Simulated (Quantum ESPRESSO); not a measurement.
Checking a run of Quantum ESPRESSO on Hf6Al16Pd7 (Fm-3m, 29 atoms in the cell). The aim is a self-consistent single point with DFT, LDA (PZ), plane waves, GBRV 1.5 ultrasoft (LDA) pseudopotentials.

Cell that was meant: a = 8.6997 Å, b = 8.6997 Å, c = 8.6997 Å, α = 60.00°, β = 60.00°, γ = 60.00°.

Part of the input:

```fortran
   A = 12.30320000,
   nat = 29,
   ntyp = 3,
   ecutwfc = 20,
   ecutrho = 160,
   occupations = 'smearing',
   smearing = 'mp',
   degauss = 0.0099958,
```

Log, with long lists cut:

```
     G-vector sticks info
     --------------------
     sticks:   dense  smooth     PW     G-vecs:    dense   smooth      PW
   [... lines left out ...]
        k(    4) = (  -0.1666667  -1.1666667   0.1666667), wk =   0.4444444
        k(    5) = (  -0.5000000  -0.8333333  -0.1666667), wk =   0.4444444
        k(    6) = (   0.5000000  -0.5000000  -0.5000000), wk =   0.0740741

     Dense  grid:   107299 G-vectors     FFT dimensions: (  72,  72,  72)

     Smooth grid:    38013 G-vectors     FFT dimensions: (  48,  48,  48)

     Initial potential from superposition of free atoms

     starting charge     216.4649, renormalised to     232.0000

     negative rho (up, down):  1.247E+00 0.000E+00
     Self-consistent Calculation

     iteration #  1     ecut=    20.00 Ry     beta= 0.40

     negative rho (up, down):  1.196E+00 0.000E+00

     total energy              =   -2286.79583261 Ry
     estimated scf accuracy    <     331.54944085 Ry

     iteration #  2     ecut=    20.00 Ry     beta= 0.40

     negative rho (up, down):  1.222E+00 0.000E+00

     total energy              =   -2437.62491007 Ry
     estimated scf accuracy    <     263.70946803 Ry

     iteration #  3     ecut=    20.00 Ry     beta= 0.40

     negative rho (up, down):  1.255E+00 0.000E+00

     total energy              =   -2445.21669730 Ry
     estimated scf accuracy    <      62.36592019 Ry

   [... 15 blocks of this kind left out ...]

     iteration # 19     ecut=    20.00 Ry     beta= 0.40

     negative rho (up, down):  1.353E+00 0.000E+00

     total energy              =   -2442.84415510 Ry
     estimated scf accuracy    <          5.3E-10 Ry

     iteration # 20     ecut=    20.00 Ry     beta= 0.40

     negative rho (up, down):  1.353E+00 0.000E+00
     End of self-consistent calculation

   [... 15 lines left out ...]

   [... 15 lines left out ...]

     the Fermi energy is    13.0175 ev

!    total energy              =   -2442.84415510 Ry
     estimated scf accuracy    <          3.4E-11 Ry
     smearing contrib. (-TS)   =      -0.00136958 Ry
     internal energy E=F+TS    =   -2442.84278551 Ry

     convergence has been achieved in  20 iterations

     negative rho (up, down):  1.353E+00 0.000E+00

     Forces acting on atoms (cartesian axes, Ry/au):

     atom    1 type  1   force =    -0.00000000   -0.00000000   -0.00936090
     atom    2 type  1   force =     0.00000000    0.00000000    0.00936090
     atom    3 type  1   force =     0.00000000   -0.00936090    0.00000000
   [... lines left out ...]
     Total force =     0.032036     Total SCF correction =     0.000007
   [... lines left out ...]

     negative rho (up, down):  1.353E+00 0.000E+00
          total   stress  (Ry/bohr**3)                   (kbar)     P=    -1649.82
  -0.01121524   0.00000000  -0.00000000        -1649.82        0.00       -0.00
   0.00000000  -0.01121524  -0.00000000            0.00    -1649.82       -0.00
  -0.00000000  -0.00000000  -0.01121524           -0.00       -0.00    -1649.82

   JOB DONE.
```

### Question
Can these results be used? Check the input.

### Answer
The run is not sound. The fault is an energy in the wrong unit. A bare number is read in the key's own unit, and eV, Ry (13.6 eV) and Ha (27.2 eV) lie far apart, so the setting ends up far from the one that was meant. To fix it, convert the value to the unit that the key expects. The run converged in 20 iterations without an error; against the sound input the free energy goes up by 3.79 eV/atom, the pressure goes from -4.89 to -165.0 GPa and the largest force goes from 0.227 to 0.241 eV/Å.

The sound input it was made from differs as follows (other fixes are possible):
```diff
-   ecutwfc = 20,
-   ecutrho = 160,
+   ecutwfc = 40,
+   ecutrho = 320,
```

With that input, the run converged in 20 iterations: free energy E − TS -33346.5272 eV; Fermi level (on the code's own zero) 12.97 eV; pressure -4.89 GPa; largest force (vector length) 0.227 eV/Å (DFT, LDA (PZ), plane waves, GBRV 1.5 ultrasoft (LDA) pseudopotentials).

On the sound input: the starting cell comes from a database of computed structures (which also holds hypothetical and non-ambient phases and stackings), without a prior relaxation at this level. Spin polarisation is off. With a pressure of about -5 GPa the cell is away from its equilibrium volume at this level.
